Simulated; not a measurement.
# CuCl: carrier doping

Base system: CuCl in the zinc blende structure (space group F-43m, No. 216; a = 5.290 Å).

Carriers are added at fixed cell with a uniform background; the Fermi–Dirac width is that of 300 K.

The values are results of PBEsol, scalar-relativistic without spin-orbit coupling, not measurements.

Notes on the quantities. Fermi level from band edge: Fermi level relative to the doped band's edge (positive inside the band; to 0.05 eV).

| electron density (10^21 cm⁻³) | Fermi level from band edge (eV) |
|---|---|
| 0.5 | 0.70 |
| 2 | ? |
| 5 | 2.00 |
| 7 | 2.25 |

Problem. Fit E_F = C n^s, fitted as a line in log–log form (a parabolic band gives s = 2/3) to the rows shown and predict the withheld row.

Solution. Least squares on the printed values gives C = 0.96 eV, s = 0.45 (largest residual 0.03 eV); this predicts 1.30 eV, and the run gives 1.35 eV, in agreement.

Charged cell with a jellium background: band edges are those of the host's band count, energies are not comparable with the neutral cell, and many-body gap narrowing is missing. No phonon test of stability was made. No Hubbard U is applied. All final runs are without spin polarisation.
